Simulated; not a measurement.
Start of a relaxation of (BP)4/(BAs)5 zinc blende (111) superlattice on BP:

```xyz
18
Lattice="3.2162 0.0000 0.0000 -1.6081 2.7853 0.0000 0.0000 0.0000 24.9098" Properties=species:S:1:pos:R:3 pbc="T T T"
B      0.0000     0.0000     0.0000
P      0.0000     0.0000     1.9695
B      0.0000     1.8569     2.6260
P      0.0000     1.8569     4.5956
B      1.6081     0.9284     5.2521
P      1.6081     0.9284     7.2216
B      0.0000     0.0000     7.8781
P      0.0000     0.0000     9.8476
B      0.0000     1.8569    10.5042
As     0.0000     1.8569    12.6650
B      1.6081     0.9284    13.3853
As     1.6081     0.9284    15.5461
B      0.0000     0.0000    16.2664
As     0.0000     0.0000    18.4273
B      0.0000     1.8569    19.1476
As     0.0000     1.8569    21.3084
B      1.6081     0.9284    22.0287
As     1.6081     0.9284    24.1896
```

Method: PBE (plane waves to 420 eV, PAW). No spin–orbit coupling. Its k-point mesh 9×9×1, Fermi–Dirac width 0.01 eV.

Held fixed: cell quantities a, b, angles; free forces relaxed under 0.02 eV/Å.

Task: What does it relax into, and how much energy is released?

Result: The energy falls by 0.171 eV, and the end has space group P3m1, which the start had and the run cannot lower.

```xyz
18
Lattice="3.2162 0.0000 0.0000 -1.6081 2.7853 0.0000 0.0000 0.0000 24.5670" Properties=species:S:1:pos:R:3 pbc="T T T"
B      0.0000     0.0000    -0.0474
P      0.0000     0.0000     1.9020
B      0.0000     1.8569     2.5593
P      0.0000     1.8569     4.5278
B      1.6081     0.9284     5.1846
P      1.6081     0.9284     7.1537
B      0.0000     0.0000     7.8103
P      0.0000     0.0000     9.7815
B      0.0000     1.8569    10.4264
As     0.0000     1.8569    12.5169
B      1.6081     0.9284    13.2598
As     1.6081     0.9284    15.3302
B      0.0000     0.0000    16.0734
As     0.0000     0.0000    18.1432
B      0.0000     1.8569    18.8864
As     0.0000     1.8569    20.9560
B      1.6081     0.9284    21.6995
As     1.6081     0.9284    23.7665
```
